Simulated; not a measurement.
Rb, response to strain

Base system: Rb in the bcc (W type) structure (space group Im-3m, No. 229; a = 5.6752 Å; relaxed with 0.1 eV smearing).

Strains are applied to the cell and any free atomic positions relax.

Level of theory: PBE/PAW, no SOC.

Notes on the quantities. energy relative to the base: free energy F.

| variant | energy relative to the base | volume per atom | pressure |
|---|---|---|---|
| base | 0 meV/atom | 91.39 Å³ | 0.0 GPa |
| isotropic strain −3.00 % | [?] | 83.41 Å³ | [?] |
| isotropic strain −2.50 % | +4.6 meV/atom | 84.71 Å³ | 0.2 GPa |
| isotropic strain −2.00 % | +2.9 meV/atom | 86.02 Å³ | 0.2 GPa |
| isotropic strain −1.50 % | +1.6 meV/atom | 87.34 Å³ | 0.1 GPa |
| isotropic strain −0.50 % | +0.2 meV/atom | 90.03 Å³ | 0.0 GPa |
| isotropic strain +1.00 % | +0.7 meV/atom | 94.16 Å³ | -0.1 GPa |
| isotropic strain +1.50 % | +1.6 meV/atom | 95.57 Å³ | -0.1 GPa |
| isotropic strain +2.50 % | +4.2 meV/atom | 98.42 Å³ | -0.2 GPa |
| isotropic strain +3.00 % | +6.0 meV/atom | 99.87 Å³ | -0.2 GPa |

Problem. Fill in the withheld entries from the trend.

Solution. 
- isotropic strain −3.00 %, energy relative to the base: +6.7 meV/atom
- isotropic strain −3.00 %, pressure: 0.3 GPa

Whether these cells are dynamically stable was not tested. All final runs are without spin polarisation.
